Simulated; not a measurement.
Starting structure for H2O on the 1x1 (110) surface of 3C silicon carbide (cut with top plane C + Si), one in a 2x2 cell, started at the site 'hollow C-C-Si-Si'.

Host crystal: 3C silicon carbide, with a band gap (PBE, scalar-relativistic without spin-orbit coupling).

```yaml
crystal:
  lattice:
    - [6.19426, 0.00000, 0.00000]
    - [0.00000, 8.76000, 0.00000]
    - [0.00000, 0.00000, 27.00000]
  atoms:
    - { symbol: C, position: [0.00000, 0.36841, 0.35704] }
    - { symbol: C, position: [0.00000, 0.86841, 0.35704] }
    - { symbol: C, position: [0.50000, 0.36841, 0.35704] }
    - { symbol: C, position: [0.50000, 0.86841, 0.35704] }
    - { symbol: Si, position: [0.25000, 0.27125, 0.36602] }
    - { symbol: Si, position: [0.25000, 0.77125, 0.36602] }
    - { symbol: Si, position: [0.75000, 0.27125, 0.36602] }
    - { symbol: Si, position: [0.75000, 0.77125, 0.36602] }
    - { symbol: C, position: [0.25000, 0.11854, 0.41341] }
    - { symbol: C, position: [0.25000, 0.61854, 0.41341] }
    - { symbol: C, position: [0.75000, 0.11854, 0.41341] }
    - { symbol: C, position: [0.75000, 0.61854, 0.41341] }
    - { symbol: Si, position: [0.00000, 0.99658, 0.41191] }
    - { symbol: Si, position: [0.00000, 0.49658, 0.41191] }
    - { symbol: Si, position: [0.50000, 0.99658, 0.41191] }
    - { symbol: Si, position: [0.50000, 0.49658, 0.41191] }
    - { symbol: C, position: [0.00000, 0.37268, 0.47117] }
    - { symbol: C, position: [0.00000, 0.87268, 0.47117] }
    - { symbol: C, position: [0.50000, 0.37268, 0.47117] }
    - { symbol: C, position: [0.50000, 0.87268, 0.47117] }
    - { symbol: Si, position: [0.25000, 0.24764, 0.47189] }
    - { symbol: Si, position: [0.25000, 0.74764, 0.47189] }
    - { symbol: Si, position: [0.75000, 0.24764, 0.47189] }
    - { symbol: Si, position: [0.75000, 0.74764, 0.47189] }
    - { symbol: C, position: [0.25000, 0.12267, 0.52883] }
    - { symbol: C, position: [0.25000, 0.62267, 0.52883] }
    - { symbol: C, position: [0.75000, 0.12267, 0.52883] }
    - { symbol: C, position: [0.75000, 0.62267, 0.52883] }
    - { symbol: Si, position: [0.00000, 0.99762, 0.52811] }
    - { symbol: Si, position: [0.00000, 0.49762, 0.52811] }
    - { symbol: Si, position: [0.50000, 0.99762, 0.52811] }
    - { symbol: Si, position: [0.50000, 0.49762, 0.52811] }
    - { symbol: C, position: [0.00000, 0.36850, 0.58659] }
    - { symbol: C, position: [0.00000, 0.86850, 0.58659] }
    - { symbol: C, position: [0.50000, 0.36850, 0.58659] }
    - { symbol: C, position: [0.50000, 0.86850, 0.58659] }
    - { symbol: Si, position: [0.25000, 0.24654, 0.58809] }
    - { symbol: Si, position: [0.25000, 0.74654, 0.58809] }
    - { symbol: Si, position: [0.75000, 0.24654, 0.58809] }
    - { symbol: Si, position: [0.75000, 0.74654, 0.58809] }
    - { symbol: C, position: [0.25000, 0.11836, 0.64296] }
    - { symbol: C, position: [0.25000, 0.61836, 0.64296] }
    - { symbol: C, position: [0.75000, 0.11836, 0.64296] }
    - { symbol: C, position: [0.75000, 0.61836, 0.64296] }
    - { symbol: Si, position: [0.00000, 0.02120, 0.63398] }
    - { symbol: Si, position: [0.00000, 0.52120, 0.63398] }
    - { symbol: Si, position: [0.50000, 0.02120, 0.63398] }
    - { symbol: Si, position: [0.50000, 0.52120, 0.63398] }
    - { symbol: O, position: [0.00000, 0.28100, 0.67185] }
    - { symbol: H, position: [0.09686, 0.36889, 0.67741] }
    - { symbol: H, position: [0.09686, 0.19310, 0.67741] }
```

Level of theory: PBE (plane waves to 420 eV, PAW).

Model: 51-atom slab, 7.7 Å thick at the start under the adsorbate (thin: gaps and levels are the slab's own), 3x3x1 mesh, Fermi-Dirac 0.01 eV, dipole correction, 24 atoms held, the rest relaxed; no symmetry held; no spin, no spin-orbit, no U, no dispersion correction. Held atoms (counted from 1): 1, 2, 3, 4, 5, 6, 7, 8, 9, 10, 11, 12, 13, 14, 15, 16, 17, 18, 19, 20, 21, 22, 23, 24.

Problem. Which atoms move most when this structure relaxes, how far, and what energy is gained?

Solution. the energy falls by 5.70 eV; the adsorbate came apart. At the end it is bonded to C + Si. In PBE it is, or lies within 0.03 eV of, the lowest of the starts that converged. Moves over a fifth of the largest (Å, atoms counted from 1):

| atom | Δx | Δy | Δz |
|---|---|---|---|
| H50 | -0.42 | 0.75 | 1.28 |
| O49 | 0.09 | 1.00 | 0.62 |
| H51 | 0.91 | -0.05 | -0.03 |

Path of the relaxation:

| step | E − E_final (eV) |
|---|---|
| 1 | 5.703 |
| 4 | 2.716 |
| 6 | 1.622 |
| 9 | 0.734 |
| 11 | 0.223 |
| 15 | 0.009 |
| 18 | 0.002 |
| 21 | 0.000 |
